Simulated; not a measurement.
## ZnS: response to strain

Take ZnS in the wurtzite structure (space group P6_3mc, No. 186; a = 3.845 Å, c = 6.305 Å) as the base. Axes: x lies along a and z along c of the hexagonal cell.

Strains are applied to the cell and any free atomic positions relax.

All numbers come from PBE (plane waves to 420 eV, PAW, no spin-orbit coupling).

Notes on the quantities. energy relative to the base: free energy F.

| change | largest internal atomic displacement | electron mass | band gap | energy relative to the base |
|---|---|---|---|---|
| base | – | 0.16 mₑ along c, 0.18 mₑ across (at Γ) | 2.08 eV | 0 meV/atom |
| uniaxial strain ε_xx = +0.60 % | – | 0.16 mₑ along z, 0.18 mₑ across (at Γ) | 2.05 eV | +0.3 meV/atom |
| uniaxial strain ε_xx = +1.20 % | [?] | 0.16 mₑ along z, 0.18 mₑ across (at Γ) | [?] | +1.0 meV/atom |
| uniaxial strain ε_xx = +1.80 % | 0.016 Å | 0.16 mₑ along z, 0.17 mₑ across (at Γ) | 1.99 eV | +2.3 meV/atom |
| uniaxial strain ε_xx = +2.40 % | 0.021 Å | 0.16 mₑ along z, 0.17 mₑ across (at Γ) | 1.95 eV | +4.1 meV/atom |
| uniaxial strain ε_xx = +3.00 % | 0.026 Å | 0.16 mₑ along z, 0.17 mₑ across (at Γ) | 1.92 eV | +6.3 meV/atom |

### Question
Some entries are withheld; estimate them.

### Answer

- uniaxial strain ε_xx = +1.20 %, largest internal atomic displacement: 0.011 Å
- uniaxial strain ε_xx = +1.20 %, band gap: 2.02 eV

Masses are band curvatures over ±0.01 Å⁻¹ around the edge. No phonon test of stability was made.

The program is an electronic-structure code.
